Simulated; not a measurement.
A periodic model of amorphous silicon nitride (Si36N48):

```
CELL_PARAMETERS angstrom
      9.91599     0.00000     0.00000
      0.00000     9.91599     0.00000
      0.00000     0.00000     9.91599
ATOMIC_POSITIONS crystal
  Si 0.87105 0.72074 0.55208
  Si 0.56541 0.03033 0.76069
  Si 0.68745 0.18581 0.20217
  Si 0.43594 0.81127 0.35907
  Si 0.22625 0.98901 0.76160
  Si 0.07289 0.17240 0.94288
  Si 0.61056 0.19829 0.97751
  Si 0.03638 0.47745 0.07880
  Si 0.52395 0.07813 0.41365
  Si 0.02378 0.19262 0.18977
  Si 0.29338 0.28570 0.35198
  Si 0.12289 0.24974 0.66119
  Si 0.92319 0.53690 0.29660
  Si 0.19547 0.75588 0.00675
  Si 0.84644 0.20582 0.71821
  Si 0.71699 0.49374 0.03348
  Si 0.47958 0.67450 0.10269
  Si 0.13362 0.58537 0.59425
  Si 0.01189 0.73707 0.83598
  Si 0.44409 0.39356 0.10603
  Si 0.66277 0.91849 0.16056
  Si 0.19762 0.04761 0.43281
  Si 0.27670 0.54434 0.88440
  Si 0.95990 0.89771 0.08268
  Si 0.59335 0.59826 0.57281
  Si 0.25887 0.54127 0.32329
  Si 0.34519 0.24196 0.85097
  Si 0.67218 0.44569 0.78898
  Si 0.70466 0.76322 0.90616
  Si 0.89878 0.86549 0.36066
  Si 0.15690 0.80522 0.33585
  Si 0.87545 0.45084 0.57871
  Si 0.49982 0.84542 0.64625
  Si 0.35680 0.43997 0.62799
  Si 0.81403 0.24697 0.40464
  Si 0.75769 0.01818 0.58977
  N  0.81403 0.87687 0.51669
  N  0.50237 0.16317 0.84957
  N  0.10182 0.59471 0.94328
  N  0.26930 0.57165 0.70999
  N  0.05169 0.93410 0.38325
  N  0.88223 0.80822 0.93540
  N  0.06621 0.30740 0.05491
  N  0.14701 0.84741 0.85918
  N  0.85853 0.21346 0.24064
  N  0.00219 0.21374 0.78974
  N  0.01179 0.06291 0.06383
  N  0.78249 0.36206 0.68916
  N  0.14043 0.19105 0.32605
  N  0.04926 0.42247 0.60662
  N  0.69465 0.34573 0.93344
  N  0.90555 0.68777 0.38320
  N  0.56187 0.52293 0.10937
  N  0.17999 0.65791 0.43875
  N  0.60756 0.78957 0.05786
  N  0.09089 0.51735 0.24035
  N  0.68648 0.06644 0.06885
  N  0.29315 0.89974 0.38995
  N  0.11310 0.80828 0.14890
  N  0.00149 0.69066 0.66676
  N  0.74375 0.07343 0.75917
  N  0.84994 0.41836 0.41066
  N  0.52977 0.47402 0.67030
  N  0.35899 0.39476 0.94151
  N  0.83126 0.89129 0.20557
  N  0.54027 0.25307 0.12627
  N  0.28956 0.29818 0.69847
  N  0.86436 0.51402 0.12664
  N  0.38910 0.68106 0.25557
  N  0.16031 0.07586 0.61131
  N  0.71310 0.58955 0.88229
  N  0.75977 0.59797 0.59320
  N  0.50128 0.73007 0.51633
  N  0.38708 0.93814 0.73044
  N  0.36909 0.14686 0.41778
  N  0.62137 0.84220 0.77296
  N  0.23088 0.11674 0.88911
  N  0.34719 0.67278 0.98560
  N  0.57693 0.00906 0.57312
  N  0.30945 0.43133 0.46250
  N  0.64952 0.18892 0.37123
  N  0.85921 0.15522 0.54454
  N  0.32634 0.40070 0.22490
  N  0.55363 0.93165 0.30262
```

Methods: PBE, scalar-relativistic without spin-orbit coupling; r2SCAN, scalar-relativistic without spin-orbit coupling. Neutral PBE cell, which sets geometry, pressure and energy: sampling: a 2×2×2 Γ-centred mesh; Fermi-Dirac width 0.02 eV; no spin polarisation.

Preparation: random packing, a CHGNet melt and quench, and a DFT relaxation. N atoms were pushed apart during the dynamics, to hinder bonds among them. The hot cell started wider than the set density and was brought back towards it in steps. It is the lowest in DFT energy of 2 quenches. It is a model cell: composition and starting density were chosen by hand, and all elements were melted together. No dispersion term was used. The simulated quench is rapid and tends to freeze in more defects than a deposited or slowly cooled glass has. A cell of this size samples the disorder only roughly. The volume was held where the preparation left it.

Q: Give the pressure, the energy against reference phases and the spacing of the highest filled and lowest empty levels.

A: 
| Quantity | Result |
|---|---|
| Pressure on a 2×2×2 Γ-centred mesh | -1.39 GPa |
| Largest force and stress component on that mesh (the relaxation ran on the zone centre alone) | 0.11 eV/Å and 3.6 GPa |
| Energy relative to beta Si3N4 (lowest mix at this level among the phases computed, not always the ambient ones) | 0.347 eV/atom |
| Gap between localised states on a 2×2×2 Γ-centred mesh (PBE) | 1.81 eV |
| Gap between localised states at the zone centre (PBE) | 1.89 eV |
| Gap between localised states at the zone centre (r2SCAN) | 2.23 eV |
| Distance between the nearest levels spread over more than a fifth of the atoms or a third of the atoms of their main element (six at least) (PBE, zone centre) | 2.86 eV |

Q: At PBE and the zone centre, how localised are the states just below and above the Fermi level (participation number: the atoms over which a state spreads)?

A: The highest filled state is spread over 4.9 atoms' worth, largest on N70, with weights by element (charge in smoothed Voronoi cells) N 0.90, Si 0.10. The lowest empty state is spread over 4.8 atoms' worth, largest on Si25, with weights by element (charge in smoothed Voronoi cells) Si 0.57, N 0.43.

At PBE the levels at both edges of the gap are localised (band-tail or defect states), and the nearest spread-out levels lie 2.9 eV apart at the zone centre.

Bonds are counted up to Si-Si 2.60 Å, Si-N 2.16 Å, N-N 1.70 Å. Two cations that share two anions don't count as bonded, nor two that share one unless they lie closer than Si-Si 2.38 Å.

A PBE run started with 1 μB on atoms that lack a bond or may hold spare charge lost its moments; other starts weren't tried.
